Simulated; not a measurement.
Starting geometry of a relaxation of a model of amorphous B$_{32}$N$_{32}$H$_{4}$, as a machine-learned potential (CHGNet) left it. It is a model cell: composition and starting density were chosen by hand, and all elements were melted together. Formal charges leave 4 electrons over.

```
B8HN8
1.0
    8.79084     0.00000     0.00000
    0.00000     8.79084     0.00000
    0.00000     0.00000     8.79084
B N H
32 32 4
Direct
  0.88289   0.68374   0.81022
  0.49336   0.86643   0.73927
  0.03800   0.94752   0.80298
  0.43169   0.31645   0.52336
  0.30065   0.84682   0.51833
  0.58547   0.12679   0.76261
  0.60412   0.27670   0.29322
  0.44825   0.49038   0.28022
  0.33638   0.08897   0.08401
  0.56531   0.20751   0.03037
  0.67430   0.69850   0.24312
  0.02009   0.19909   0.68101
  0.45183   0.36709   0.81036
  0.82816   0.83538   0.28551
  0.10547   0.86674   0.32014
  0.21088   0.84417   0.96250
  0.15128   0.12825   0.96025
  0.43254   0.08167   0.56435
  0.76443   0.93923   0.71342
  0.19257   0.09451   0.47016
  0.30262   0.38993   0.05991
  0.97301   0.59936   0.32952
  0.62457   0.66533   0.84763
  0.60174   0.01182   0.22503
  0.67637   0.09069   0.49483
  0.15487   0.61765   0.44253
  0.93142   0.01283   0.47676
  0.23093   0.62986   0.16799
  0.36923   0.63331   0.92043
  0.13779   0.71175   0.70137
  0.61587   0.47611   0.09640
  0.98813   0.48574   0.62014
  0.16282   0.84088   0.80327
  0.95241   0.93007   0.33198
  0.47522   0.71621   0.81798
  0.12340   0.69413   0.28618
  0.00240   0.62147   0.71881
  0.22602   0.94113   0.40129
  0.05359   0.11219   0.82741
  0.88261   0.86605   0.81591
  0.56301   0.59260   0.20290
  0.67242   0.86514   0.23472
  0.29474   0.48175   0.20270
  0.03016   0.51050   0.45897
  0.26664   0.70411   0.02721
  0.39364   0.46865   0.93487
  0.23324   0.69841   0.56099
  0.50509   0.37545   0.38217
  0.83348   0.66682   0.28955
  0.32006   0.18426   0.50801
  0.75810   0.60877   0.88181
  0.65183   0.12397   0.33665
  0.49770   0.06794   0.10312
  0.95249   0.34517   0.69210
  0.62121   0.96376   0.79419
  0.21218   0.98867   0.03364
  0.42889   0.41067   0.65875
  0.78991   0.98885   0.56079
  0.63161   0.32032   0.13178
  0.41657   0.92035   0.60543
  0.25438   0.23598   0.03915
  0.53847   0.23843   0.86899
  0.04257   0.11651   0.53563
  0.57440   0.16437   0.60122
  0.53566   0.48861   0.98814
  0.40662   0.52367   0.64181
  0.83495   0.88871   0.92089
  0.91112   0.36586   0.79883
```

Method: PBE, scalar-relativistic without spin-orbit coupling (plane waves to 420 eV, PAW). Sampling: one k-point at (1/4, 1/4, 1/4); Fermi-Dirac width 0.02 eV; no spin polarisation. The cell is held.

Neighbours within B-B 1.97 Å, B-N 1.80 Å, B-H 1.38 Å, N-N 1.70 Å, N-H 1.22 Å, H-H 0.90 Å count as bonded. Two cations that share two anions don't count as bonded, nor two that share one unless they lie closer than B-B 1.80 Å.

Problem. What does the relaxation do?

Solution. The energy falls by 91 meV/atom in 21 steps, and the largest force component goes from 4.73 to 0.015 eV/Å. The run converged. Stress components of up to 5.3 GPa stay. Mean coordination at one set of cut-offs (metal atoms count anions alone where O, N, F or Cl are present): B 2.97 to 3.06, N 3.03 to 3.06, H 1.00 to 1.00. A later run seeded with moments lost them.

Problem. Which 12 atoms move most, and how (Å, apart from the cell's own change and a common shift)?

Solution. 
```
atom     dx     dy     dz
----  -----  -----  -----
H65    1.76   0.24   0.22
N51   -0.09  -0.13  -1.21
B23    0.02   0.23  -0.86
B1    -0.02  -0.09  -0.43
H66   -0.41  -0.11  -0.01
B19   -0.30  -0.21  -0.05
B2     0.32  -0.01   0.02
N55    0.03   0.27   0.14
H68    0.28   0.06   0.09
B31    0.28  -0.03   0.09
H67   -0.01  -0.20  -0.17
N37    0.22  -0.12   0.05
```
